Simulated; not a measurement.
Consider a (10-10) superlattice of 2 layers of AlAs and 6 of MgSe (both in the wurtzite type), in-plane lattice that of AlAs; the cell holds Al4As4Mg12Se12 (AlAs and MgSe held in this type, which need not be the stable form).

Calculation: PBE (plane waves to 420 eV, PAW). No spin–orbit coupling; PBE gaps are too small against experiment. Its k-point mesh 6×4×1, Fermi–Dirac width 0.01 eV.

Problem. Predict its period and gap.

Solution. The period is 30.07 Å. The in-plane lattice vector comes out as 4.042 Å. The strain of bulk MgSe held on this lattice, in plane and along the normal comes out as -5.06 and -3.22 %, then +4.29 % and the PBE gap of the superlattice over the mesh and listed points off it is 1.59 eV.
